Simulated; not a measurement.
Take KCl in the zinc blende structure (space group F-43m, No. 216; a = 6.9516 Å; a hypothetical phase, not in the database extracts checked) as the base.

Perturbation: every Cl is replaced by Br, then cell and atoms are relaxed.

Method: DFT with PBEsol, PAW potentials and a 420 eV plane-wave cutoff, spin-orbit coupling left out.

Base, band edges from the VBM (valence, conduction): X 0.00, 6.75; W 0.00, 6.95; L -0.02, 7.36; Γ -0.05, 4.84; K 0.00, 6.94; U 0.00, 6.94 eV.

Give the band edges at the high-symmetry points of the new zone, measured from its valence-band maximum.


```
point  valence edge (eV)  conduction edge (eV)
-----  -----------------  --------------------
Γ                  -0.02                  4.34
X                  -0.01                  6.13
U                  -0.01                  6.39
K                  -0.01                  6.39
L                   0.00                  6.59
W                  -0.02                  6.39
```

The gap is 4.34 eV, indirect: the valence-band maximum lies on the line K–Γ, about a third of the way from K, and the conduction-band minimum at Γ. The top valence band is so flat that L comes within rounding of the maximum.

Whether these cells are dynamically stable was not tested. As relaxed here, KBr is a hypothetical phase, not in the database extracts checked.
